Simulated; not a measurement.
We look at the surface energy of the Al(111) slab, the mean of its two faces. Reaction: 4 Al (fcc) → cell A.

Cell A: a slab of Al (fcc, Fm-3m) cut along (111), 4 atoms, hexagonal cell of 2.86 Å (7.1 Å²), symmetry P-3m1 within 0.02 Å, 7.0 Å thick under 16 Å of vacuum, in-plane vectors held at the crystal's; planes from bottom to top: Al × 4; all atoms within 0.5 Å of the crystal's sites, in a cell too small to show a reconstruction; spin state with PBE: run without spin, k-point mesh 18×18×1.
```yaml
crystal:
  lattice:
    - [2.85711, 0.00000, 0.00000]
    - [1.42856, 2.47433, 0.00000]
    - [0.00000, 0.00000, 22.99847]
  atoms:
    - { symbol: Al, position: [0.00000, 0.00000, 0.34782] }
    - { symbol: Al, position: [0.33333, 0.33333, 0.44992] }
    - { symbol: Al, position: [0.66667, 0.66667, 0.55008] }
    - { symbol: Al, position: [0.00000, 0.00000, 0.65218] }
```

Reference: Al (fcc, Fm-3m), 1 atom in the cell, the relaxed perfect crystal repeated, atoms not moved again, k-point mesh 18×18×20 on the run's own vectors.

Computed with an electronic-structure code (plane waves, PAW), its PAW set soft_1, cutoff 420 eV, 500 eV for r2SCAN. The structures are at rest with PBE, within the held lattices; other levels are single points on them. Neutral cells; Fermi-Dirac smearing of at most 0.10 eV in the solids, energies taken to zero width. The lattices are those relaxed with PBE, so at other levels the solids can be strained, which adds to the spread. A dispersion term (D3(BJ), or D4 for r2SCAN) was computed beside these levels and is taken off wherever the name lacks it. Space groups of crystals are read within 0.01 Å. No zero-point or thermal terms. No correction for cell size.

Task: Predict the value from r2SCAN.

Result: 0.96 J/m², for 4 Al (fcc) → cell A.

Task: How does the value move with the functional and an added dispersion term?

Result: 
```csv
Level,value (J/m²),less r2SCAN
PBE+D3(BJ),1.22,0.26
r2SCAN+D4,1.11,0.15
```

The levels shown span 0.26 J/m², from r2SCAN (0.96) to PBE+D3(BJ) (1.22). This isn't the effect of the functional alone, since PBE is shown only with its dispersion term; D4 by itself raises the r2SCAN value by 0.15 J/m².

The program is a first-principles code.
